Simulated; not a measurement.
Input:

```
MnO2
1.0
    2.83357     0.00000     0.00000
   -1.41679     2.45394     0.00000
    0.00000     0.00000     4.46663
Mn O
1 2
Direct
  0.00000   0.00000   0.00000
  0.66667   0.33333   0.21271
  0.33333   0.66667   0.78729
```

Spin-polarised, with starting moments of sign Mn+ O0 O0.

A single point; the geometry was relaxed with PBEsol-D3(BJ).

The values are results of r2SCAN (PAW; 500 eV plane waves; no spin-orbit coupling), not measurements. k-mesh 13×13×8 (Γ-centred); smearing 0.05 eV (Fermi–Dirac).

Q: Estimate the smallest direct gap.

A: 1.92 eV.

Q: Estimate the band gap.

A: 1.81 eV.

Q: Estimate the gap character.

A: Indirect, k = (0.077, 0.077, -1/2) in the run's primitive reciprocal basis → A.

The other levels were not relaxed again; they use the same geometry. The structure was made by putting Mn in place of Si and is a hypothetical phase: it was relaxed in the symmetry of its start and not tested for stability. No Hubbard U is applied, and the spin state is the run's own (MnO2 ferromagnetic); such oxides and halides can in reality be antiferromagnetic insulators. The highest filled level is spin-up and the lowest empty one spin-down, so both the band gap and the smallest direct gap are spin-flip gaps.
